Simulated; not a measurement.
Sb, element substitutions

The parent structure is Sb in the A7 type structure (space group R-3m, No. 166; a = 4.3279 Å, c = 11.3443 Å (hexagonal axes)).

Each row replaces one element on all its sites; cell and atoms are relaxed. Only As keeps the A7 structure: Te and Cr relax to rhombohedral cells with one atom, and Fe to fcc. Fe is ferromagnetic, the others are non-magnetic.

All numbers come from r2SCAN+rVV10, PAW, 500 eV (scalar-relativistic without spin-orbit coupling).

Candidates:
(a) Sb → Te
(b) Sb → As
(c) Sb → Fe
(d) Sb → Cr

For the base:

```
Property           Result
---------------  --------
Volume per atom  30.67 Å³
```

Order them by volume per atom, lowest first.

(d) Sb → Cr (11.59 Å³), (c) Sb → Fe (12.01 Å³), (b) Sb → As (21.92 Å³), (a) Sb → Te (31.81 Å³)

Magnetic state unchecked against other starts. Swap products start from the parent's structure and symmetry; they can be hypothetical, and stability was not tested. Cr lost its starting moments on the way, and the order of Cr and Fe holds for these magnetic states only.
